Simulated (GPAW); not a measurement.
```
Ba(Cd2Pt)2
1.0
    8.37190     0.00000     0.00000
    0.00000     8.37190     0.00000
    0.00000     0.00000     4.46240
Pt Ba Cd
4 2 8
Direct
  0.27762   0.27762   0.00000
  0.22238   0.77762   0.50000
  0.72238   0.72238   0.00000
  0.77762   0.22238   0.50000
  0.00000   0.00000   0.00000
  0.50000   0.50000   0.50000
  0.84349   0.40970   0.00000
  0.09030   0.34349   0.50000
  0.15651   0.59030   0.00000
  0.90970   0.65651   0.50000
  0.34349   0.09030   0.50000
  0.59030   0.15651   0.00000
  0.65651   0.90970   0.50000
  0.40970   0.84349   0.00000
```

Level of theory: vdW-DF2, GPAW PAW datasets PBE (gpaw-data 1.0.1) (plane waves; GPAW 25.7.0).

The set-up and first iterations of a GPAW log for Pt2BaCd4 (P4_2/mnm, 14 atoms in the cell):

```
Input parameters:
  convergence: {density: 1e-05,
                energy: 1e-05}
  kpts: [[-0.16666667 -0.16666667 -0.3       ],
         [-0.16666667 -0.16666667 -0.1       ],
         [-0.16666667 -0.16666667  0.1       ],
         ...,
         [ 0.5         0.5         0.1       ],
         [ 0.5         0.5         0.3       ],
         [ 0.5         0.5         0.5       ]]
  maxiter: 150
  mode: {ecut: 600.0,
         name: pw}
  nbands: -20
  occupations: {name: methfessel-paxton,
                order: 0,
                width: 0.1}
  symmetry: {symmorphic: False,
             tolerance: 0.0005}
  xc: {backend: libvdwxc,
       name: vdW-DF2}

species:
  Pt:
    name: Platinum
    Z: 78.0
    valence: 16
    core: 62
    charge: 0.0
    file: Pt.PBE.gz

    # Using partial waves for Pt as LCAO basis

  Ba:
    name: Barium
    Z: 56.0
    valence: 10
    core: 46
    charge: 0.0
    file: Ba.PBE.gz

   [... lines left out ...]
   1 Pt     1.861743    6.510157    2.231200    ( 0.0000,  0.0000,  0.0000)
   2 Pt     6.047693    6.047693    0.000000    ( 0.0000,  0.0000,  0.0000)
   3 Pt     6.510157    1.861743    2.231200    ( 0.0000,  0.0000,  0.0000)
   4 Ba     0.000000    0.000000    0.000000    ( 0.0000,  0.0000,  0.0000)
   5 Ba     4.185950    4.185950    2.231200    ( 0.0000,  0.0000,  0.0000)
   6 Cd     7.061614    3.429967    0.000000    ( 0.0000,  0.0000,  0.0000)
   7 Cd     0.755983    2.875664    2.231200    ( 0.0000,  0.0000,  0.0000)
   8 Cd     1.310286    4.941933    0.000000    ( 0.0000,  0.0000,  0.0000)
   9 Cd     7.615917    5.496236    2.231200    ( 0.0000,  0.0000,  0.0000)
  10 Cd     2.875664    0.755983    2.231200    ( 0.0000,  0.0000,  0.0000)
  11 Cd     4.941933    1.310286    0.000000    ( 0.0000,  0.0000,  0.0000)
  12 Cd     5.496236    7.615917    2.231200    ( 0.0000,  0.0000,  0.0000)
  13 Cd     3.429967    7.061614    0.000000    ( 0.0000,  0.0000,  0.0000)

Unit cell:
           periodic     x           y           z      points  spacing
  1. axis:    yes    8.371900    0.000000    0.000000    48     0.1744
  2. axis:    yes    0.000000    8.371900    0.000000    48     0.1744
  3. axis:    yes    0.000000    0.000000    4.462400    28     0.1594

  Lengths:   8.371900   8.371900   4.462400
  Angles:   90.000000  90.000000  90.000000

Effective grid spacing dv^(1/3) = 0.1692
     iter     time        total  log10-change:
                         energy   eigst   dens
iter:   1 --:--:-- -1759.635700
iter:   2 --:--:-- -1759.539912   -1.05  -1.44
iter:   3 --:--:-- -1757.890155   -1.68  -1.46
iter:   4 --:--:-- -1757.756661   -1.63  -1.63
iter:   5 --:--:-- -1757.410712   -2.16  -1.85
iter:   6 --:--:-- -1757.442170   -3.20  -2.27
iter:   7 --:--:-- -1757.405075   -2.99  -2.37
iter:   8 --:--:-- -1757.405617   -3.41  -2.50
iter:   9 --:--:-- -1757.408982   -3.26  -2.61
iter:  10 --:--:-- -1757.405126   -4.08  -2.92
iter:  11 --:--:-- -1757.404269   -5.09  -3.31
iter:  12 --:--:-- -1757.402730   -4.26  -3.34
iter:  13 --:--:-- -1757.402513c  -5.03  -3.49
iter:  14 --:--:-- -1757.402362c  -5.78  -3.66
iter:  15 --:--:-- -1757.402432c  -5.79  -3.71
iter:  16 --:--:-- -1757.402373c  -6.57  -3.83
iter:  17 --:--:-- -1757.402363c  -7.18  -3.93
iter:  18 --:--:-- -1757.402338c  -5.66  -3.97
```

Q: How does the run end?

A: The run converged in 28 iterations. Convergence of the loop says nothing yet on basis, mesh or lower states. It ends on: free energy E − TS (from the program's reference atoms, which are PBE atoms here, so most of it is a mismatch of functionals and it is no binding energy) -1757.4101 eV; Fermi level (on the code's own zero) 8.80 eV; pressure 12.94 GPa; largest force (vector length) 0.356 eV/Å. The log goes on:

```
iter:  19 --:--:-- -1757.402338c  -7.14  -4.14
iter:  20 --:--:-- -1757.402362c  -6.31  -4.17
iter:  21 --:--:-- -1757.402371c  -7.01  -4.38
iter:  22 --:--:-- -1757.402371c  -8.38c -4.47
iter:  23 --:--:-- -1757.402370c  -7.30  -4.49
iter:  24 --:--:-- -1757.402361c  -7.49c -4.56
iter:  25 --:--:-- -1757.402358c  -7.96c -4.78
iter:  26 --:--:-- -1757.402359c  -7.83c -4.92
iter:  27 --:--:-- -1757.402362c  -8.31c -5.00
iter:  28 --:--:-- -1757.402365c  -8.51c -5.47c
Converged after 28 iterations.

Dipole moment: (-0.000000, 0.000000, -0.000000) |e|*Ang

Energy contributions relative to reference atoms: (reference = -3661442.082783)

Kinetic:        +57.138760
Potential:      -35.558136
External:        +0.000000
XC:            -1774.010642
Entropy (-ST):   -0.015515
Local:           -4.964589
SIC:             +0.000000
--------------------------
Free energy:   -1757.410123
Extrapolated:  -1757.402365

Non-local vdW-DF2 correlation energy: 9.421389
Semilocal GGA_X_RPW86+LDA_C_PW energy: -1110.017869
(Not including atomic contributions)
Showing only first 2 kpts
 Kpt  Band  Eigenvalues  Occupancy
  0    88      8.77292    1.29708
  0    89      9.13781    0.00000
  0    90      9.55435    0.00000
  0    91      9.73193    0.00000

  1    88      7.99512    2.00000
  1    89      8.11746    2.00000
  1    90      8.58427    1.99771
  1    91      9.10381    0.00002

Fermi level: 8.79988

No gap
   [... lines left out ...]
  7 Cd   -0.11304    0.00692    0.00000
  8 Cd   -0.00692   -0.11304    0.00000
  9 Cd    0.11304   -0.00692    0.00000
 10 Cd    0.00692   -0.11304    0.00000
 11 Cd   -0.11304   -0.00692    0.00000
 12 Cd   -0.00692    0.11304    0.00000
 13 Cd    0.11304    0.00692    0.00000

Stress tensor:
    -0.076998    -0.000000     0.000000
    -0.000000    -0.076998     0.000000
     0.000000     0.000000    -0.088249
Stress (GPa, Voigt): [-12.3364 -12.3364 -14.1391   0.       0.      -0.    ]
```

For comparison: a first run (DFT PBEsol, plane waves, GPAW PAW datasets PBEsol (made by gpaw-setup)) was changed to give this one (xc: PBEsol → vdW-DF2 (libvdwxc); potentials: GPAW PAW datasets PBE (gpaw-data 1.0.1)), and from it to this one the pressure goes from -1.45 to 12.94 GPa and the largest force goes from 0.085 to 0.356 eV/Å.

The starting cell comes from a database of published, mostly measured structures (it also holds non-ambient and calculated ones), without a prior relaxation at this level. Spin-orbit coupling is off. Spin polarisation is off. With a pressure of about 13 GPa the cell is away from its equilibrium volume at this level.

The run was DFT vdW-DF2, plane waves, GPAW PAW datasets PBE (gpaw-data 1.0.1). Main settings of its input:

- mode: pw
- ecut: 600 eV
- xc: vdW-DF2 (libvdwxc)
- kpts: 3 3 5
- mesh shift (steps): 0.5 0.5 0.5
- occupations.name: methfessel-paxton
- occupations.width: 0.1 eV
- occupations.order: 0
- nbands: -20
- convergence.density: 1e-05 e/electron
- convergence.energy: 1e-05 eV/electron
- symmetry.symmorphic: false
